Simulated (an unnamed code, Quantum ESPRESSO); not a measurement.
An unnamed-code input for a self-consistent single point of InCuS2 (I-42d, 8 atoms in the cell) (DFT, PBE, plane waves, PAW files):

Unnamed-code input:
```yaml
# InCuS2
crystal:
  lattice:
    - [-2.75558000, 2.75558000, 5.55377300]
    - [2.75558000, -2.75558000, 5.55377300]
    - [2.75558000, 2.75558000, -5.55377300]
  atoms:
    - { symbol: In, position: [0.50000000, 0.50000000, 0.00000000] }
    - { symbol: In, position: [0.25000000, 0.75000000, 0.50000000] }
    - { symbol: Cu, position: [0.75000000, 0.25000000, 0.50000000] }
    - { symbol: Cu, position: [0.00000000, 0.00000000, 0.00000000] }
    - { symbol: S, position: [0.87500000, 0.90380000, 0.52880000] }
    - { symbol: S, position: [0.09620000, 0.62500000, 0.97120000] }
    - { symbol: S, position: [0.37500000, 0.34620000, 0.47120000] }
    - { symbol: S, position: [0.65380000, 0.12500000, 0.02880000] }
basis:
  ecutwfc: 420.0
kpoints:
  mp_grid: { grid: [4, 4, 4] }
hamiltonian:
  xc: pbe
  pseudopotentials: { paw: { folder: ./paw }, kind: paw }
scf:
  occupations: { method: gaussian, width: 0.136 }
output:
  forces: true
  eigenvalues: true
  stress: true
```

Write the same calculation as an input for Quantum ESPRESSO.

One input that does it (others would too):

```fortran
&CONTROL
    calculation = 'scf'
    prefix = 'pwscf'
    outdir = './tmp'
    pseudo_dir = './'
    verbosity = 'high'
    tprnfor = .true.
    tstress = .true.
/
&SYSTEM
    ibrav = 0
    nat = 8
    ntyp = 3
    ecutwfc = 50
    ecutrho = 300
    occupations = 'smearing'
    smearing = 'gauss'
    degauss = 0.0099958
/
&ELECTRONS
    conv_thr = 1.0d-10
    mixing_beta = 0.7
/
ATOMIC_SPECIES
In   114.8180  In.pbe-dn-kjpaw_psl.1.0.0.UPF
Cu    63.5460  Cu.pbe-dn-kjpaw_psl.1.0.0.UPF
S     32.0600  S.pbe-n-kjpaw_psl.1.0.0.UPF
CELL_PARAMETERS {angstrom}
  -2.755580000     2.755580000     5.553773000
   2.755580000    -2.755580000     5.553773000
   2.755580000     2.755580000    -5.553773000
ATOMIC_POSITIONS {crystal}
In    0.500000000    0.500000000    0.000000000
In    0.250000000    0.750000000    0.500000000
Cu    0.750000000    0.250000000    0.500000000
Cu    0.000000000    0.000000000    0.000000000
S     0.875000000    0.903800000    0.528800000
S     0.096200000    0.625000000    0.971200000
S     0.375000000    0.346200000    0.471200000
S     0.653800000    0.125000000    0.028800000
K_POINTS {automatic}
4 4 4  0 0 0
```

Basis, cutoffs, solver keys and any potentials are the target program's own. This input uses DFT, PBE, plane waves, PSlibrary PAW (PBE) pseudopotentials.

The starting cell comes from a database of computed structures (which also holds hypothetical and non-ambient phases and stackings), without a prior relaxation at this level. Its lattice was rescaled by a random factor within 2.5 % of one. For this run, on top of that: lattice scaled by 0.98.
